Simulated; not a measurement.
## hcp Ti (0 0 1) on alpha cristobalite (1 0 1), 1 H added to 3 surface sites at each interface (film strained to the substrate, started from cuts of the bulks and a machine-learned relaxation)

A periodic stack without vacuum, hcp Ti (0 0 1) on alpha cristobalite (1 0 1), 1 H added to 3 surface sites at each interface (film strained to the substrate, started from cuts of the bulks and a machine-learned relaxation): substrate slab Si14O28, film Ti24H2, surface cells [[0, 1], [-1, 0]] and [[-3, 0], [-1, -2]], film strained by -1.0 and -0.1 %, outermost planes OSi/OSi and Ti/Ti as cut, which need not be the usual terminations and can put a slab off its formula.

The start was prepared with a machine-learned potential, and the result is one local minimum, with the in-plane cell held and forces under 0.04 eV/Å; the film can end far from its bulk form.

All values below come from PBE (plane waves to 420 eV, PAW). Spin–orbit coupling is left out; the runs are not spin-polarised; PBE gaps are too small against experiment. Its k-point mesh 3×5×1, Fermi–Dirac width 0.05 eV.

```
Quantity                                                                                    Value
--------------------------------------------------------------------------------  ---------------
interface area                                                                            44.4 Å²
period                                                                                    22.89 Å
gaps between the outermost planes at the two interfaces (H counted)               0.44 and 1.10 Å
Si–Ti contacts across the interfaces within 1.22 times the sum of covalent radii  14, mean 2.76 Å
O–Ti contacts across the interfaces within 1.22 times the sum of covalent radii   12, mean 2.10 Å
```

```yaml
crystal:
  lattice:
    - [8.73110, 0.00047, -0.00725]
    - [-0.00040, 5.08118, -0.13776]
    - [-0.03298, -0.64382, 22.92058]
  atoms:
    - { symbol: Si, position: [0.93843, 0.62751, 0.05300] }
    - { symbol: Si, position: [0.47098, 0.22584, 0.02930] }
    - { symbol: Si, position: [0.48257, 0.21986, 0.16403] }
    - { symbol: Si, position: [0.25117, 0.73111, 0.01382] }
    - { symbol: O, position: [0.12309, 0.66019, 0.06347] }
    - { symbol: O, position: [0.88924, 0.36368, 0.01268] }
    - { symbol: O, position: [0.53830, 0.19369, 0.09565] }
    - { symbol: O, position: [0.86367, 0.83895, 0.00817] }
    - { symbol: O, position: [0.30404, 0.04968, 0.02940] }
    - { symbol: O, position: [0.86485, 0.65313, 0.11779] }
    - { symbol: O, position: [0.41010, 0.55145, 0.02957] }
    - { symbol: O, position: [0.29966, 0.15640, 0.16832] }
    - { symbol: Si, position: [0.61302, 0.73662, 0.22838] }
    - { symbol: Si, position: [0.14512, 0.13800, 0.20764] }
    - { symbol: Si, position: [0.13434, 0.25006, 0.34266] }
    - { symbol: Si, position: [0.93912, 0.63041, 0.18340] }
    - { symbol: O, position: [0.79617, 0.66971, 0.22845] }
    - { symbol: O, position: [0.51455, 0.51915, 0.18971] }
    - { symbol: O, position: [0.19255, 0.20130, 0.27556] }
    - { symbol: O, position: [0.58476, 0.02138, 0.20135] }
    - { symbol: O, position: [0.07364, 0.84303, 0.19885] }
    - { symbol: O, position: [0.55449, 0.74935, 0.29574] }
    - { symbol: O, position: [0.01337, 0.33894, 0.18673] }
    - { symbol: O, position: [0.95118, 0.19022, 0.34429] }
    - { symbol: Si, position: [0.26220, 0.76611, 0.40575] }
    - { symbol: Si, position: [0.80577, 0.20460, 0.38867] }
    - { symbol: Si, position: [0.77527, 0.39465, 0.51130] }
    - { symbol: Si, position: [0.60167, 0.70044, 0.36313] }
    - { symbol: O, position: [0.44591, 0.71058, 0.40221] }
    - { symbol: O, position: [0.16715, 0.55539, 0.36376] }
    - { symbol: O, position: [0.87373, 0.29276, 0.45405] }
    - { symbol: O, position: [0.22912, 0.06076, 0.38459] }
    - { symbol: O, position: [0.72543, 0.91681, 0.38840] }
    - { symbol: O, position: [0.20009, 0.75028, 0.47296] }
    - { symbol: O, position: [0.67981, 0.41178, 0.36640] }
    - { symbol: O, position: [0.60068, 0.29423, 0.49494] }
    - { symbol: Si, position: [0.48675, 0.21614, 0.54798] }
    - { symbol: Si, position: [0.26765, 0.72078, 0.53927] }
    - { symbol: O, position: [0.79286, 0.70680, 0.52714] }
    - { symbol: O, position: [0.82457, 0.24877, 0.57357] }
    - { symbol: O, position: [0.43871, 0.89030, 0.53710] }
    - { symbol: O, position: [0.32045, 0.38501, 0.53701] }
    - { symbol: Ti, position: [0.63445, 0.33201, 0.64689] }
    - { symbol: Ti, position: [0.30985, 0.41196, 0.62934] }
    - { symbol: Ti, position: [0.50603, 0.84591, 0.62745] }
    - { symbol: Ti, position: [0.98934, 0.34913, 0.63368] }
    - { symbol: Ti, position: [0.12728, 0.83824, 0.64547] }
    - { symbol: Ti, position: [0.81973, 0.87479, 0.60174] }
    - { symbol: Ti, position: [0.44290, 0.58084, 0.73134] }
    - { symbol: Ti, position: [0.13214, 0.48955, 0.74385] }
    - { symbol: Ti, position: [0.33352, 0.07845, 0.72209] }
    - { symbol: Ti, position: [0.82844, 0.58565, 0.72659] }
    - { symbol: Ti, position: [0.93323, 0.08000, 0.72958] }
    - { symbol: Ti, position: [0.63299, 0.99548, 0.74236] }
    - { symbol: Ti, position: [0.64219, 0.42520, 0.82561] }
    - { symbol: Ti, position: [0.33970, 0.33851, 0.83286] }
    - { symbol: Ti, position: [0.44120, 0.84013, 0.83906] }
    - { symbol: Ti, position: [0.93918, 0.34478, 0.84082] }
    - { symbol: Ti, position: [0.13713, 0.94191, 0.81848] }
    - { symbol: Ti, position: [0.83021, 0.84742, 0.84145] }
    - { symbol: Ti, position: [0.47342, 0.54723, 0.93830] }
    - { symbol: Ti, position: [0.14989, 0.59454, 0.90861] }
    - { symbol: Ti, position: [0.27375, 0.06887, 0.93227] }
    - { symbol: Ti, position: [0.79545, 0.56233, 0.94370] }
    - { symbol: Ti, position: [0.95600, 0.08022, 0.95417] }
    - { symbol: Ti, position: [0.61877, 0.08955, 0.92313] }
    - { symbol: H, position: [0.00418, 0.66407, 0.59268] }
    - { symbol: H, position: [0.13000, 0.31949, 0.96022] }
```
